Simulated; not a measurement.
Starting structure for Al on the 1x1 (111) surface of fcc Ni, ferromagnetic, one in a 2x2 cell, started at the site 'hollow Ni-Ni-Ni over Ni at depth 4.0 Å'.

```
CELL_PARAMETERS angstrom
      4.97715     0.00000     0.00000
     -2.48857     4.31034     0.00000
      0.00000     0.00000    25.50000
ATOMIC_POSITIONS crystal
  Ni 0.16667 0.33333 0.38155
  Ni 0.16667 0.83333 0.38155
  Ni 0.66667 0.33333 0.38155
  Ni 0.66667 0.83333 0.38155
  Ni 0.33333 0.16667 0.46024
  Ni 0.33333 0.66667 0.46024
  Ni 0.83333 0.16667 0.46024
  Ni 0.83333 0.66667 0.46024
  Ni 0.00000 0.00000 0.53976
  Ni 0.00000 0.50000 0.53976
  Ni 0.50000 0.00000 0.53976
  Ni 0.50000 0.50000 0.53976
  Ni 0.16667 0.33333 0.61845
  Ni 0.16667 0.83333 0.61845
  Ni 0.66667 0.33333 0.61845
  Ni 0.66667 0.83333 0.61845
  Al 0.33333 0.16667 0.69924
```

Calculation: PBE (plane waves to 420 eV, PAW).

Model: 17-atom slab, 6.0 Å thick at the start under the adsorbate (thin: gaps and levels are the slab's own), 7x7x1 mesh, Fermi-Dirac 0.1 eV, dipole correction, 8 atoms held, the rest relaxed; held to the start's symmetry, so lower structures may exist; spin-polarised, no spin-orbit, no U, no dispersion correction. Held atoms (counted from 1): 1, 2, 3, 4, 5, 6, 7, 8.

Problem. Which atoms move most when this structure relaxes, how far, and what energy is gained?

Solution. the energy falls by 0.13 eV. The run ends with a moment of 9.4 μB a cell. At the end it is bonded to 3 Ni. In PBE it is, or lies within 0.03 eV of, the lowest of the starts that converged. Moves over a fifth of the largest (Å, atoms counted from 1):

```tsv
atom	Δx	Δy	Δz
Al17	0.00	0.00	-0.20
Ni16	0.00	0.00	0.08
```

Path of the relaxation:

```csv
step,E − E_final (eV),largest force component (eV/Å)
1,0.131,1.026
2,0.049,0.650
3,0.004,0.201
4,0.001,0.101
5,0.000,0.002
6,0.000,0.002
```
